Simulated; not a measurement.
Li2Se, response to strain

Take Li$_{2}$Se in the anti-fluorite structure (space group Fm-3m, No. 225; a = 6.006 Å) as the base. Axes: x, y, z lie along the cube axes.

Strains are applied to the cell and any free atomic positions relax.

The values are results of PBE (plane waves to 420 eV, PAW, without spin-orbit coupling), not measurements.

Candidates:
(a) uniaxial strain ε_zz = +3.00 %
(b) uniaxial strain ε_zz = +1.50 %
(c) uniaxial strain ε_zz = +2.00 %

Notes on the quantities. energy relative to the base: free energy F.

Question: Order them by energy relative to the base, highest first.

Answer: (a) uniaxial strain ε_zz = +3.00 % (+3.3 meV/atom), (c) uniaxial strain ε_zz = +2.00 % (+1.5 meV/atom), (b) uniaxial strain ε_zz = +1.50 % (+0.8 meV/atom)

No phonon test of stability was made.

The program is a quantum-chemistry and plane-wave code.
